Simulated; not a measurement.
Consider AlP in the zinc blende structure (space group F-43m, No. 216; a = 5.479 Å).

The other end (x = 1) is BP in the zinc blende structure (space group F-43m, No. 216): 11.67 Å³/atom, gap 1.41 eV.

The values are results of an electronic-structure code, r2SCAN, PAW, cutoff 500 eV, without spin-orbit coupling, not measurements.

For the base:

The band gap is 1.93 eV.

Modification: B replaces 66.7 % of the Al, ordered in a cell of 6 atoms (starting symmetry I-4m2) and fully relaxed.

Tabulated Pauling electronegativity and covalent radius: Al 1.61, 1.21 Å; B 2.04, 0.84 Å.

Starting cell:

```
CELL_PARAMETERS angstrom
      0.00000    -2.44586    -2.44586
      0.00000    -2.44586     2.44586
     -7.33757     2.44586     0.00000
ATOMIC_POSITIONS crystal
  P  0.41667 0.91667 0.83333
  P  0.75000 0.25000 0.50000
  P  0.08333 0.58333 0.16667
  Al 0.00000 0.00000 0.00000
  B  0.33333 0.33333 0.66667
  B  0.66667 0.66667 0.33333
```

Task: Estimate the effect on the mixing energy and band gap.

Result: The mixing energy amounts to +0.227 eV/atom; the band gap decreases by 1.06 eV, from 1.93 eV to 0.87 eV.

Each cell is one ordered arrangement of few atoms, which overstates ordering effects compared with a random alloy. Gaps are read on the SCF mesh and a high-symmetry path. Whether these cells are dynamically stable was not tested.
